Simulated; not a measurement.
Take TlBiS₂ (space group R-3m, No. 166; a = 4.157 Å, c = 22.334 Å (hexagonal axes)) as the base. Axes: x lies along a and z along c of the hexagonal cell.

Level of theory: PBE/PAW, no spin-orbit coupling.

Strains are applied to the cell and any free atomic positions relax; under biaxial strain the out-of-plane vector relaxes too.

One change was made to it. Results:

```json
[
 {"quantity": "energy relative to the base (free energy F)", "base": "0 meV/atom", "after": "+0.5 meV/atom"},
 {"quantity": "band gap", "base": "0.50 eV", "after": "0.47 eV"},
 {"quantity": "hole mass", "base": "0.25 mₑ along c, 0.23 mₑ across (at Γ)", "after": "0.26 mₑ out of plane, 0.22 mₑ in plane (at Γ)"},
 {"quantity": "volume per atom", "base": "27.86 Å³", "after": "28.04 Å³"},
 {"quantity": "valence-band top at Γ (three highest levels, from the VBM)", "base": "0.00, -1.44, -1.44 eV", "after": "0.00, -1.42, -1.42 eV"}
]
```

Problem. Which change produced these results?
A) biaxial strain +1.20 %, plane normal [001], relaxed out of plane
B) biaxial strain +2.40 %, plane normal [001], relaxed out of plane
C) biaxial strain +1.80 %, plane normal [001], relaxed out of plane
D) biaxial strain +0.60 %, plane normal [001], relaxed out of plane

Solution. D, biaxial strain +0.60 %, plane normal [001], relaxed out of plane. For comparison, the energy relative to the base in the other runs: biaxial strain +1.80 %, plane normal [001], relaxed out of plane gives +4.0 meV/atom; biaxial strain +1.20 %, plane normal [001], relaxed out of plane gives +1.8 meV/atom; biaxial strain +2.40 %, plane normal [001], relaxed out of plane gives +7.0 meV/atom.

Spin-orbit coupling, missing from the scalar runs, can matter with Bi and Tl. Effective masses come from finite differences of ±0.01 Å⁻¹. No phonon test of stability was made.
